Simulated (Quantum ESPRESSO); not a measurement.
Checking a run of Quantum ESPRESSO on MnSb (P6_3/mmc, 4 atoms in the cell). The aim is a self-consistent single point with DFT, PBE, plane waves, SSSP 1.1.2 efficiency (PBE) pseudopotentials.

Input:

```fortran
&CONTROL
    calculation = 'scf',
    prefix = 'pwscf',
    outdir = './tmp',
    pseudo_dir = './',
    tprnfor = .true.,
    tstress = .true.,
/
&SYSTEM
    ibrav = 4,
    celldm(1) = 7.83051747,
    celldm(3) = 1.3934081259,
    nat = 4,
    ntyp = 2,
    ecutwfc = 50,
    ecutrho = 400,
    occupations = 'smearing',
    smearing = 'gaussian',
    degauss = 0.0036749,
    nspin = 2,
    starting_magnetization(1) = 0.267,
/
&ELECTRONS
    conv_thr = 1.0d-3,
    mixing_beta = 0.3,
/
ATOMIC_SPECIES
Mn    54.9380  mn_pbe_v1.5.uspp.F.UPF
Sb   121.7600  sb_pbe_v1.4.uspp.F.UPF
ATOMIC_POSITIONS {crystal}
Mn    0.00000000    0.00000000    0.00000000
Mn    0.00000000    0.00000000    0.50000000
Sb    0.66666667    0.33333333    0.75000000
Sb    0.33333333    0.66666667    0.25000000
K_POINTS {automatic}
5 5 3  0 0 0
```

The program printed (abridged):

```
     G-vector sticks info
     --------------------
     sticks:   dense  smooth     PW     G-vecs:    dense   smooth      PW
     Sum        1675     847    253                78303    27763    4287

     bravais-lattice index     =            4
     lattice parameter (alat)  =       7.8305  a.u.
   [... lines left out ...]
     Mn              0.267
     Sb              0.000

     24 Sym. Ops., with inversion, found (12 have fractional translation)

   Cartesian axes

     site n.     atom                  positions (alat units)
         1        Mn     tau(   1) = (   0.0000000   0.0000000   0.0000000  )
         2        Mn     tau(   2) = (   0.0000000   0.0000000   0.6967041  )
         3        Sb     tau(   3) = (   0.5000000   0.2886751   1.0450561  )
         4        Sb     tau(   4) = (  -0.0000000   0.5773503   0.3483520  )

     number of k points=    10  Gaussian smearing, width (Ry)=  0.0037
                       cart. coord. in units 2pi/alat
        k(    1) = (   0.0000000   0.0000000   0.0000000), wk =   0.0133333
        k(    2) = (   0.0000000   0.0000000   0.2392216), wk =   0.0266667
        k(    3) = (   0.0000000   0.2309401   0.0000000), wk =   0.0800000
   [... 7 lines left out ...]

     Dense  grid:    78303 G-vectors     FFT dimensions: (  50,  50,  72)

     Smooth grid:    27763 G-vectors     FFT dimensions: (  36,  36,  50)

     Initial potential from superposition of free atoms

     starting charge      56.9998, renormalised to      60.0000
     Self-consistent Calculation

     iteration #  1     ecut=    50.00 Ry     beta= 0.30

     total energy              =    -789.63968934 Ry
     estimated scf accuracy    <      10.59737736 Ry

     total magnetization       =     4.80 Bohr mag/cell
     absolute magnetization    =     5.17 Bohr mag/cell

     iteration #  2     ecut=    50.00 Ry     beta= 0.30

     total energy              =    -790.50712252 Ry
     estimated scf accuracy    <      13.20211477 Ry

     total magnetization       =     2.57 Bohr mag/cell
     absolute magnetization    =     3.28 Bohr mag/cell

   [... lines left out ...]
     estimated scf accuracy    <       0.00144710 Ry

     total magnetization       =     6.68 Bohr mag/cell
     absolute magnetization    =     7.47 Bohr mag/cell

     iteration #  7     ecut=    50.00 Ry     beta= 0.30

     negative rho (up, down):  0.000E+00 2.158E-05

     Magnetic moment per site  (integrated on atomic sphere of radius R)
     atom   1 (R=0.278)  charge= 13.7240  magn=  3.4131
     atom   2 (R=0.278)  charge= 13.7240  magn=  3.4131
     atom   3 (R=0.278)  charge= 12.4699  magn= -0.1170
     atom   4 (R=0.278)  charge= 12.4699  magn= -0.1170
     End of self-consistent calculation

     the Fermi energy is    12.1761 ev

!    total energy              =    -792.32451871 Ry
     estimated scf accuracy    <       0.00084060 Ry
     smearing contrib. (-TS)   =      -0.00035408 Ry
     internal energy E=F+TS    =    -792.32416463 Ry

     total magnetization       =     6.69 Bohr mag/cell
     absolute magnetization    =     7.51 Bohr mag/cell

     convergence has been achieved in   7 iterations

     negative rho (up, down):  0.000E+00 2.158E-05

     Forces acting on atoms (cartesian axes, Ry/au):

     atom    1 type  1   force =     0.00000000    0.00000000   -0.00000000
   [... zero for the other atoms too ...]

     Total force =     0.000000     Total SCF correction =     0.000000

     negative rho (up, down):  0.000E+00 2.158E-05
          total   stress  (Ry/bohr**3)                   (kbar)     P=       68.53
   0.00047516  -0.00000000  -0.00000000           69.90       -0.00       -0.00
  -0.00000000   0.00047516  -0.00000000           -0.00       69.90       -0.00
   0.00000000   0.00000000   0.00044722            0.00        0.00       65.79

   JOB DONE.
```

**Question.** Is this run sound? If not, what is wrong?

**Answer.** The run is not sound. The fault is a convergence threshold that is too loose. A loop that stops early leaves an energy error of second order in the density error, but errors of first order in forces and stress. To fix it, tighten the threshold. The run converged in 7 iterations without an error; against the sound input the free energy goes up by 1.9 meV/atom, the pressure goes from -2.48 to 6.85 GPa and the size of the net moment goes from 1.72 to 1.67 μB/atom.

An input that runs soundly differs in these lines (not the only fix; some lines may just follow from the change or write a value another way):
```diff
-    conv_thr = 1.0d-3,
+    conv_thr = 1.0d-9,
```

With that input, the run converged in 17 iterations: free energy E − TS -10780.1317 eV; Fermi level (on the code's own zero) 12.21 eV; pressure -2.48 GPa; size of the cell's spin moment 6.86 μB; site moments (μB, in the program's spheres or projections) Mn 3.50, Mn 3.50, Sb -0.12, Sb -0.12 (DFT, PBE, plane waves, SSSP 1.1.2 efficiency (PBE) pseudopotentials).

On the sound input: the starting cell comes from a database of computed structures (which also holds hypothetical and non-ambient phases and stackings), without a prior relaxation at this level. Its lattice was rescaled by a random factor within 2.5 % of one. The magnetic order is the one reached from the typed start; others were not searched systematically. Without a gap this mesh is coarse (it stands for a supercell whose shortest vector is 17 Å).
